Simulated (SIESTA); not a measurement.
SIESTA run on LiMg (Amm2, 6 atoms in the cell): self-consistent single point.

Method: GGA PBEsol, numerical atomic orbitals DZP, PseudoDojo PBEsol standard norm-conserving potentials (rewritten from UPF to PSML) (SIESTA).

```xyz
6
Lattice="4.8996 0.0000 0.0000 0.0000 1.7004 7.3461 0.0000 -1.7004 7.3461" Properties=species:S:1:pos:R:3 pbc="T T T"
Li     0.0000     0.0000     4.4949
Li     2.4498     0.0000     6.9767
Li     2.4498     0.0000     1.9899
Mg     0.0000     0.0000    14.2220
Mg     0.0000     0.0000     9.4591
Mg     2.4498     0.0000    11.8310
```

Reference input (self-consistent single point, DFT, LDA PW92, numerical atomic orbitals DZP, PseudoDojo LDA standard norm-conserving potentials (rewritten from UPF to PSML)): XC.functional = LDA; XC.authors = PW92; potentials = PseudoDojo LDA standard; PAO.BasisSize = DZP; PAO.EnergyShift = 0.01 Ry; MeshCutoff = 350 Ry; kgrid.MonkhorstPack = 5 7 7; OccupationFunction = MP; OccupationMPOrder = 0; ElectronicTemperature = 2320.9 K; PAO.Polarization.NonPerturbative = true; MaxSCFIterations = 150. This run's input differs from it in these lines:

```diff
@@ -1,2 +1,2 @@
-# files in the folder: Li.psml Mg.psml (PseudoDojo LDA standard)
+# files in the folder: Li.psml Mg.psml (PseudoDojo PBEsol standard)
 SystemName  LiMg
@@ -26,4 +26,4 @@
 
-XC.functional                LDA
-XC.authors                   PW92
+XC.functional                GGA
+XC.authors                   PBEsol
 PAO.BasisSize                DZP
```

Output (repeated stretches shortened):

```
        iscf     Eharris(eV)        E_KS(eV)     FreeEng(eV)     dDmax    Ef(eV) dHmax(eV)
   scf:    1    -5404.497381    -5421.721359    -5421.765704  1.550624 -4.690653  5.644408
   scf:    2    -5422.621981    -5422.205675    -5422.249843  0.061695 -4.690994  3.697464
   scf:    3    -5422.574996    -5422.438681    -5422.484232  0.108036 -4.716857  0.882786
   scf:    4    -5422.447404    -5422.443538    -5422.489099  0.010169 -4.725387  0.317488
   scf:    5    -5422.451028    -5422.447992    -5422.493100  0.010095 -4.731998  0.098759
   [... 2 lines left out ...]
   scf:    8    -5422.448382    -5422.448382    -5422.493440  0.000236 -4.734678  0.001243
   scf:    9    -5422.448385    -5422.448383    -5422.493440  0.000050 -4.734731  0.000259
   scf:   10    -5422.448384    -5422.448384    -5422.493440  0.000020 -4.734772  0.000021
   scf:   11    -5422.448384    -5422.448384    -5422.493440  0.000001 -4.734771  0.000010
SCF Convergence by DM+H criterion
max |DM_out - DM_in|         :     0.0000007667
max |H_out - H_in|      (eV) :     0.0000100692
SCF cycle converged after 11 iterations

Using DM_out to compute the final energy and forces

siesta: E_KS(eV) =            -5422.4484

siesta: E_KS - E_eggbox =     -5422.4484

siesta: Atomic forces (eV/Ang):
     1    0.000000    0.000000   -0.001733
     2   -0.000000    0.000000    0.036704
     3    0.000000    0.000000   -0.031514
     4   -0.000000    0.000000   -0.093868
     5    0.000000   -0.000000    0.081384
     6    0.000000    0.000000    0.009496
   Tot    0.000000    0.000000    0.000469
   Max    0.093868
   Res    0.031507    sqrt( Sum f_i^2 / 3N )
   Max    0.093868    constrained

   [... lines left out ...]
siesta: FreeEng =     -5422.493440
siesta: Cell volume =        122.405630 Ang**3
siesta:          -1.09507570          0.08765413  kBar
   [... lines left out ...]
   6  9.829   1.984   0.827  -0.041   2.016   2.016   2.017   0.319   0.342
              0.348

mulliken: Qtot =       39.000

Mulliken Atomic Populations:
Atom #   charge [q] valence [e]  Species
     1    -0.236879    3.236879  Li
     2    -0.106941    3.106941  Li
     3    -0.103932    3.103932  Li
     4     0.138991    9.861009  Mg
     5     0.137521    9.862479  Mg
     6     0.171240    9.828760  Mg
 Total     0.000000
```

The run converged in 11 iterations. Against the reference run the pressure goes from -1.35 to -0.11 GPa and the largest force goes from 0.057 to 0.094 eV/Å.

The starting cell comes from a database of computed structures (which also holds hypothetical and non-ambient phases and stackings), without a prior relaxation at this level. Values carry the incompleteness of an atom-centred basis. The Mulliken charges depend strongly on how the overlapping, diffuse orbitals are shared out, so the negative sign on Li is no evidence of electron transfer from Mg to Li.

Cost on one core of a shared machine: roughly 80 s.
